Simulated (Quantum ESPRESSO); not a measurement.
Input and output of a self-consistent single point for PbI2 (P-3m1, 3 atoms in the cell) (Quantum ESPRESSO).

Computed with PBEsol, PseudoDojo standard norm-conserving (PBESOL) pseudopotentials (plane waves; Quantum ESPRESSO).

```yaml
crystal:
  lattice:
    - [4.72662, 0.00000, 0.00000]
    - [-2.36331, 4.09338, 0.00000]
    - [0.00000, 0.00000, 7.43628]
  atoms:
    - { symbol: Pb, position: [0.00000, 0.00000, 0.00000] }
    - { symbol: I, position: [0.66667, 0.33333, 0.74095] }
    - { symbol: I, position: [0.33333, 0.66667, 0.25905] }
```

Reference input (self-consistent single point, DFT, PBEsol, plane waves, PseudoDojo standard norm-conserving (PBESOL) pseudopotentials): ecutwfc = 70 Ry; occupations = smearing; smearing = fermi-dirac; degauss = 0.0036749 Ry; potentials = {Pb: Pb.upf, I: I.upf}; K_POINTS = automatic 8 8 5 0 0 0; conv_thr = 1e-10 Ry; mixing_beta = 0.5. This run's input differs from it in these lines:

```diff
@@ -31,3 +31,3 @@
 K_POINTS automatic
-8 8 5  0 0 0
+5 5 3  0 0 0
```

The program printed (abridged):

```
     Self-consistent Calculation

     iteration #  1     ecut=    70.00 Ry     beta= 0.50

     Threshold (ethr) on eigenvalues was too large:
     Diagonalizing with lowered threshold

     total energy              =    -191.46162701 Ry
     estimated scf accuracy    <       0.07474845 Ry

     iteration #  2     ecut=    70.00 Ry     beta= 0.50

     total energy              =    -191.47958288 Ry
     estimated scf accuracy    <       0.03374940 Ry

     iteration #  3     ecut=    70.00 Ry     beta= 0.50

     total energy              =    -191.48635567 Ry
     estimated scf accuracy    <       0.00139343 Ry

   [... 6 blocks of this kind left out ...]

     iteration # 10     ecut=    70.00 Ry     beta= 0.50

     total energy              =    -191.48651803 Ry
     estimated scf accuracy    <          2.5E-10 Ry

     iteration # 11     ecut=    70.00 Ry     beta= 0.50
     End of self-consistent calculation

     the Fermi energy is     3.5006 ev

!    total energy              =    -191.48651803 Ry
     estimated scf accuracy    <          1.4E-11 Ry
     smearing contrib. (-TS)   =      -0.00000000 Ry
     internal energy E=F+TS    =    -191.48651803 Ry

     convergence has been achieved in  11 iterations

     Forces acting on atoms (cartesian axes, Ry/au):

     atom    1 type  1   force =     0.00000000   -0.00000000    0.00000000
     atom    2 type  2   force =    -0.00000000   -0.00000000    0.01876551
     atom    3 type  2   force =     0.00000000   -0.00000000   -0.01876551

     Total force =     0.026538     Total SCF correction =     0.000008

          total   stress  (Ry/bohr**3)                   (kbar)     P=      -23.74
  -0.00016211  -0.00000000   0.00000000          -23.85       -0.00        0.00
  -0.00000000  -0.00016211   0.00000000           -0.00      -23.85        0.00
   0.00000000   0.00000000  -0.00015984            0.00        0.00      -23.51

   JOB DONE.
```

The run converged in 11 iterations. Against the reference run the free energy hardly moves (within 1 meV/atom), the pressure hardly changes (-2.38 to -2.37 GPa), the largest force moves little (0.485 to 0.482 eV/Å) and the gap on the mesh goes from 2.316 to 2.379 eV.

The starting cell comes from a database of computed structures (which also holds hypothetical and non-ambient phases and stackings), without a prior relaxation at this level. Its lattice was rescaled by a random factor within 2.5 % of one. Spin-orbit coupling is off. Another mesh or the band path of this cell gives a smaller gap, so this value is not converged in the mesh.

Cost on one core of a shared machine: roughly 50 s.
